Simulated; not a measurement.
**Step by step: formation energy of the neutral N_C + V_Si in SiC (4H, P6₃mc)**

This concerns the formation energy of the neutral N_C + V_Si in SiC (4H, P6₃mc). Reaction: 36 SiC (4H) + 1/2 N2 (gas) → cell A + Si (diamond) + C (graphite).

A: a supercell of 72 sites of SiC (4H, P6₃mc) with one empty Si site amid 3 C and the N; N on a C site (3 Si at 1.78 Å); the closest two of these centres are 2.1 Å apart; an odd number of electrons; spin state with PBE: moments up on 1 and down on 2 atoms, net moment 0.3 μB a cell. An isolated neutral centre with an odd number of electrons would have a whole, odd moment in μB, so this run holds partly filled defect levels rather than a clean doublet, and the energy below is that of this state.

Setting: static, neutral cells (PAW) whose structures rest at the PBE+D3(BJ) level. The program runs with its PAW set soft_1. Larger cells are relaxed from a start prepared with the learned potential CHGNet, on a coarser mesh till forces fall under 0.03 eV/Å, which some starts already meet. Space groups of crystals are read within 0.01 Å. Spin states are those reached from the starting moments, not proven ground states. Mesh and cell size may move defect energies by 0.1 eV or more. The value holds for the reservoirs listed. Elemental Si and graphite can't both be in equilibrium with SiC, which is stable against them. In equilibrium, the Si and C taken out together count as one formula unit of SiC, which lowers the energy by the heat of formation of SiC, whether Si-rich or C-rich.

Total energies of the cells in eV, at zero smearing width. They compare only within one column; the weights balance every element.

```csv
cell,atoms,weight,PBE+D3(BJ)
A: SiC:N_C + V_Si,71,+1,-31451.49796
Si (diamond),2,+1/2,-1272.24642
C (graphite),4,+1/4,-1004.33948
SiC (4H),72,−1,-31959.48608
N2 (gas),2,−1/2,-768.04477
```

PBE+D3(BJ): (-31451.49796) + 1/2 × (-1272.24642) + 1/4 × (-1004.33948) − (-31959.48608) − 1/2 × (-768.04477) = 4.802 eV.
